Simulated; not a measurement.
## Lattice parameter c of SrWO4 (I4₁/a, No. 88; structure not from a measured cell) at several levels of theory

No measured value is used here.

```json
[
 {"level (code)": "LDA", "value (Å)": "11.577"},
 {"level (code)": "PBEsol", "value (Å)": "11.835"},
 {"level (code)": "r²SCAN", "value (Å)": "11.932"},
 {"level (code)": "r²SCAN-D4", "value (Å)": "[?]"},
 {"level (code)": "r²SCAN+rVV10", "value (Å)": "11.839"}
]
```

Task: What belongs in the gaps?

Result: 
- r²SCAN-D4, value (Å): 11.894

Density-functional levels without +SOC have no spin–orbit coupling. LDA, PBEsol, r²SCAN, r²SCAN-D4, r²SCAN+rVV10: the relaxation could not lower the start's symmetry, so the cell can be a saddle point above a distorted one. r²SCAN-D4: the run warned that an interatomic distance lies near a switch of the dispersion term, which can move the cell. The program's density-functional and Hartree–Fock values are scalar-relativistic unless marked +SOC, with PAW data made under PBE.
